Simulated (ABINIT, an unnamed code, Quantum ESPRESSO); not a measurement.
# One structure in several programs: V2O3F (Amm2, 6 atoms in the cell)

Self-consistent single point.

```yaml
crystal:
  lattice:
    - [2.98941, 0.00000, 0.00000]
    - [0.00000, 3.24945, 3.39791]
    - [0.00000, -3.24945, 3.39791]
  atoms:
    - { symbol: V, position: [0.00000, 0.98195, 0.98195], spin: 2.0 }
    - { symbol: V, position: [0.50000, 0.52091, 0.52091], spin: 2.0 }
    - { symbol: O, position: [0.50000, 0.79712, 0.79712] }
    - { symbol: O, position: [0.00000, 0.30481, 0.69735] }
    - { symbol: O, position: [0.00000, 0.69735, 0.30481] }
    - { symbol: F, position: [0.50000, 0.19785, 0.19785] }
```
(The spins are starting values, not results.)

All programs got the same cell, k-point mesh and kind of occupations, and the same starting moments (in the unnamed code's words: kpoints.mp_grid.grid = 6 4 4; magnetization.spin_polarized = true; scf.occupations.method = gaussian; scf.occupations.width = 0.272 eV); potentials, basis and cutoffs are each program's usual ones.

| code | model | pressure (GPa) | largest force (eV/Å) | size of the net moment (μB/atom) | cutoff |
|---|---|---|---|---|---|
| ABINIT | PBEsol, norm-conserving pseudopotentials (PseudoDojo nc-sr-04 PBEsol standard) | -15.64 | 0.638 | 0.50 | 42 Ha |
| Quantum ESPRESSO | PBEsol, PseudoDojo standard norm-conserving (PBESOL) pseudopotentials | -15.63 | 0.638 | 0.50 | 85 Ry |
| unnamed code | PBEsol, PAW files made with PBE | -15.76 | 0.632 | 0.50 | default |

Size of the force on each atom (eV/Å):

```json
[
 {"code": "ABINIT", "V1": "0.638", "V2": "0.414", "O3": "0.580", "O4": "0.246", "O5": "0.246", "F6": "0.282"},
 {"code": "Quantum ESPRESSO", "V1": "0.638", "V2": "0.414", "O3": "0.580", "O4": "0.246", "O5": "0.246", "F6": "0.282"},
 {"code": "unnamed code", "V1": "0.632", "V2": "0.407", "O3": "0.582", "O4": "0.264", "O5": "0.264", "F6": "0.273"}
]
```

The spread over the programs that give each value: pressure within 0.13 GPa; largest force within 0.006 eV/Å; size of the net moment within 0.00 μB/atom.

The starting cell comes from a database of computed structures (which also holds hypothetical and non-ambient phases and stackings), without a prior relaxation at this level. On the unnamed code's run: The magnetic order is the one reached from the typed start; others were not searched systematically. In the base run, with a pressure of about -15 GPa the cell is away from its equilibrium volume at this level. Without a gap this mesh is coarse (it stands for a supercell whose shortest vector is 18 Å).

Question: Why do the programs differ, and what cannot be compared?

Answer: Differences of this kind can come from the potentials, where these differ, and from what each basis and cutoff leave unconverged. The zero of total energies and Fermi levels follows the potentials and each program's conventions, so they are not compared here. The unnamed code's pressure is given at a fixed set of plane waves, as the other plane-wave codes print theirs; with its correction for the finite basis it is -15.17 GPa (the shift of 0.59 GPa shows how far the cutoff is from converged). Site moments depend on each program's spheres or projections; the total moment of the cell does not.

The unnamed code is a program for electronic structure.

Keys are those of the unnamed code.
